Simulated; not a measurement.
**The 1x1 (100) surface of rock-salt TiC (cut with top plane C + Ti)**

Host crystal: rock-salt TiC, a metal or without a clear band gap (PBE).

Calculation: PBE (plane waves to 420 eV, PAW).

Model: 16-atom slab, 6.6 Å thick at the start (thin: gaps and levels are the slab's own), 5x10x1 mesh, Fermi-Dirac 0.1 eV, dipole correction, 8 atoms held, the rest relaxed; symmetry of the start imposed; no spin, no spin-orbit, no U.

```json
{
  "work_function_of_the_top_face": "4.45 eV",
  "energy_released_by_relaxation": "0.000 eV",
  "cost": "around 110 core-seconds (rough)"
}
```
